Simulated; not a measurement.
Levels about the gap of amorphous Si30N40H (71 atoms in a cell of 839 Å³, 2.78 g/cm³; zone centre alone, so wide bands show as single levels with stretches between that a denser mesh fills), at the geometry that PBE relaxed, where it gives 2.0 GPa on a denser mesh. The participation number counts the atoms over which a state spreads; weights are charges in smoothed Voronoi cells. The levels come from a single point, so bond lengths are those of that geometry. Method of the levels: PBE, scalar-relativistic without spin-orbit coupling. Sampling: the zone centre alone; Fermi-Dirac width 0.02 eV; collinear spin, started from a total moment of 1 μB (at the end a net moment of 1.0 μB). The usual formal charges leave 1 electrons over, so the level spacing at the Fermi energy parts defect or band states and needn't be the band gap. In the spin-polarised cell the level spacing at the Fermi energy can part levels of unlike spin. At PBE the filled spin-up level at 0.00 eV and the empty spin-down level at 0.70 eV are most likely the two spins of one defect orbital, which holds the odd electron, so the spacing between them is no band gap. The first widely spread empty level lies at 2.71 eV.

Preparation: random packing, a CHGNet melt and quench, and a DFT relaxation. N atoms were pushed apart under 1.9 Å during the dynamics, to hinder bonds among them. The hot cell started wider than the set density and was brought back towards it in steps. It is the lowest in DFT energy of 2 quenches. It is a model cell: composition and starting density were chosen by hand, and all elements were melted together. No dispersion term was used. Its density started from a set value of 2.93 and ended at 2.78 g/cm³. Cooling (nominally 630 K/ps over its main leg) ran many orders faster than in experiment, which tends to leave more defects and strain. Values belong to this one cell and scatter from quench to quench. Volume and shape were free in the relaxation. Stress components on the final sampling reach 2.4 GPa. Cycles of charging lowered its energy after that relaxation.

| E - E(highest filled), eV | filling | spin | participation number | largest on | weight N | weight Si | weight H |
|---|---|---|---|---|---|---|---|
| -0.47 | filled | up | 10.6 | N, 3 neighbours | 0.88 | 0.12 | 0.00 |
| -0.44 | filled | dn | 10.9 | N, 3 neighbours | 0.89 | 0.11 | 0.00 |
| -0.36 | filled | up | 9.7 | N, 3 neighbours | 0.90 | 0.09 | 0.00 |
| -0.34 | filled | dn | 10.6 | N, 3 neighbours | 0.91 | 0.09 | 0.00 |
| -0.23 | filled | up | 5.4 | N, 3 neighbours | 0.90 | 0.10 | 0.00 |
| -0.22 | filled | dn | 5.6 | N, 3 neighbours | 0.90 | 0.10 | 0.00 |
| 0.00 | filled | up | 12.0 | Si, 4 neighbours | 0.63 | 0.36 | 0.00 |
| 0.70 | empty | dn | 9.3 | Si, 4 neighbours | 0.53 | 0.47 | 0.00 |
| 2.50 | empty | up | 6.8 | Si, 3 neighbours | 0.44 | 0.56 | 0.00 |
| 2.51 | empty | dn | 6.7 | Si, 3 neighbours | 0.44 | 0.56 | 0.00 |
| 2.71 | empty | up | 39.9 | Si, 4 neighbours | 0.49 | 0.49 | 0.02 |
| 2.72 | empty | dn | 40.1 | Si, 4 neighbours | 0.49 | 0.49 | 0.02 |
| 3.38 | empty | up | 14.0 | Si, 4 neighbours | 0.45 | 0.54 | 0.00 |
| 3.39 | empty | dn | 14.0 | Si, 4 neighbours | 0.45 | 0.54 | 0.00 |

Most localised among these is the filled level at -0.23 eV, on a N atom, which has 3 neighbours (Si 1.70 Å, Si 1.73 Å, Si 2.00 Å).
